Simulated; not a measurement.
The starting structures come from a database of crystals and need not be the phases stable at ambient conditions.

 Where the default PAW files enter, the runs use the earlier of the program's two default sets.

```
WO3
1.0
    5.20732     0.00000     0.00000
    0.00000     5.30584     0.00000
    0.00000    -0.20165     7.69055
W O
4 12
Direct
  0.73167   0.74584   0.71676
  0.26833   0.25416   0.28324
  0.23167   0.25416   0.78324
  0.76833   0.74584   0.21676
  0.96536   0.45929   0.21601
  0.03464   0.54071   0.78399
  0.46536   0.54071   0.28399
  0.53464   0.45929   0.71601
  0.31710   0.25168   0.00606
  0.68290   0.74832   0.99394
  0.81710   0.74832   0.49394
  0.18290   0.25168   0.50606
  0.96272   0.03325   0.78377
  0.03728   0.96675   0.21623
  0.46272   0.96675   0.71623
  0.53728   0.03325   0.28377
```

Space group of this cell: P2_1/c. The cell is taken as given; by PBEsol its mean pressure is -1.8 GPa.

The numbers are results of PBEsol (plane waves, PAW), not measurements.

The current runs along the normal of the first two printed vectors; no spin-orbit coupling. Scaled by the factor s: all lengths (ions clamped). Meshes 6×6×4 and 6×6 across the current in all rows.

```tsv
s	mean pressure (GPa)	band gap (eV)
0.98	14.9	2.00
1.00	-1.8	1.83
1.02	-14.2	?
```

Question: Take the slope of the band gap against ln s from the two given rows, extrapolate to s = 1.02, and say what the run there gives.

Answer: Slope = (2.00 − 1.83) / ln 0.98 = -8.41 eV. The line gives 1.83 + (-8.41) × ln 1.02 = 1.66 eV. The run gives 1.68 eV, which agrees with the line within the rounding of the gaps.
